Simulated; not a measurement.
Start from KBr in the rock salt structure (space group Fm-3m, No. 225; a = 6.549 Å). Axes: x, y, z lie along the cube axes.

Level of theory: PBEsol (PAW, no spin-orbit coupling).

Modification: the cell is scaled by 0.9850 in all directions; the atoms relax in the strained cell.

Q: Predict the stress tensor and what it implies for the stiffness.

A: Stress of the strained cell less that of the base (GPa, compression positive):
```
   0.78    0.00    0.00
   0.00    0.78    0.00
   0.00    0.00    0.78
```

Then B = −ΔP/(ΔV/V₀) with ΔV/V₀ = -0.0443 gives secant stiffness values (nonlinear terms included at this strain): B ≈ 18 GPa.

Whether these cells are dynamically stable was not tested.
